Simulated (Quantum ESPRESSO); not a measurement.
Worked example: self-consistent single point of In₂Ag (I4/mcm, 6 atoms in the cell) in Quantum ESPRESSO.

Method of the run: LDA (PZ), GBRV 1.5 ultrasoft (LDA) pseudopotentials (plane waves; Quantum ESPRESSO 7.5).

```
CELL_PARAMETERS angstrom
      3.74960    -3.74960     2.74562
      3.74960     3.74960     2.74562
     -3.74960    -3.74960     2.74562
ATOMIC_POSITIONS crystal
  In 0.20190 0.14905 0.64905
  In 0.79810 0.85095 0.35095
  In 0.50000 0.35095 0.14905
  In 0.50000 0.64905 0.85095
  Ag 0.00000 0.50000 0.50000
  Ag 0.00000 0.00000 0.00000
```

Reference input (self-consistent single point, DFT, LDA (PZ), plane waves, GBRV 1.5 ultrasoft (LDA) pseudopotentials): ecutwfc = 40 Ry; ecutrho = 320 Ry; occupations = smearing; smearing = marzari-vanderbilt; degauss = 0.019992 Ry; potentials = {In: in_lda_v1.4.uspp.F.UPF, Ag: ag_lda_v1.4.uspp.F.UPF}; K_POINTS = automatic 4 4 4 1 1 1; conv_thr = 1e-10 Ry; mixing_beta = 0.4. This run's input differs from it in these lines:

```diff
@@ -18,2 +18,3 @@
  degauss = 0.019992,
+ nbnd = 45,
 /
```

Output (repeated stretches shortened):

```
     Self-consistent Calculation

     iteration #  1     ecut=    40.00 Ry     beta= 0.40

     total energy              =   -1069.92764436 Ry
     estimated scf accuracy    <     117.40142594 Ry

     iteration #  2     ecut=    40.00 Ry     beta= 0.40

     total energy              =   -1120.48581732 Ry
     estimated scf accuracy    <      74.86689911 Ry

     iteration #  3     ecut=    40.00 Ry     beta= 0.40

     total energy              =   -1122.59122425 Ry
     estimated scf accuracy    <      10.34204721 Ry

   [... 31 blocks of this kind left out ...]

     iteration # 35     ecut=    40.00 Ry     beta= 0.40

     total energy              =   -1123.77181064 Ry
     estimated scf accuracy    <          2.3E-10 Ry

     iteration # 36     ecut=    40.00 Ry     beta= 0.40
     End of self-consistent calculation

     the Fermi energy is    12.2771 ev

!    total energy              =   -1123.77181064 Ry
     estimated scf accuracy    <          5.6E-11 Ry
     smearing contrib. (-TS)   =       0.00000000 Ry
     internal energy E=F+TS    =   -1123.77181064 Ry

     convergence has been achieved in  36 iterations

     Forces acting on atoms (cartesian axes, Ry/au):

     atom    1 type  1   force =     0.00137053   -0.00137053    0.00000000
     atom    2 type  1   force =    -0.00137053    0.00137053    0.00000000
     atom    3 type  1   force =     0.00137053    0.00137053   -0.00000000
     atom    4 type  1   force =    -0.00137053   -0.00137053   -0.00000000
     atom    5 type  2   force =     0.00000000   -0.00000000    0.00000000
     atom    6 type  2   force =     0.00000000   -0.00000000   -0.00000000

     Total force =     0.003876     Total SCF correction =     0.000027

          total   stress  (Ry/bohr**3)                   (kbar)     P=      -65.96
  -0.00052387  -0.00000000  -0.00000000          -77.06       -0.00       -0.00
  -0.00000000  -0.00052387  -0.00000000           -0.00      -77.06       -0.00
  -0.00000000  -0.00000000  -0.00029743           -0.00       -0.00      -43.75

   JOB DONE.
```

The run converged in 36 iterations, but not to the metal's ground state: the cell has 90 electrons, so 45 bands are all forced full at every k-point, and the smearing has no empty states to act on (-TS is zero). Its energy, Fermi level, forces and stress are artefacts of too few bands; leave nbnd unset or raise it. Against the reference run the free energy rises by 75.5 meV/atom, the pressure goes from -7.21 to -6.60 GPa and the largest force goes from 0.120 to 0.050 eV/Å. The full log also holds: “c_bands:  1 eigenvalues not converged”.

The starting cell comes from a database of computed structures (which also holds hypothetical and non-ambient phases and stackings), without a prior relaxation at this level. Its Ag and In atoms lie in common planes, unlike in the known CuAl₂-type AgIn₂ of the same space group. With a pressure of about -7 GPa the cell is away from its equilibrium volume at this level.

Cost on one core of a shared machine: roughly 5 min.
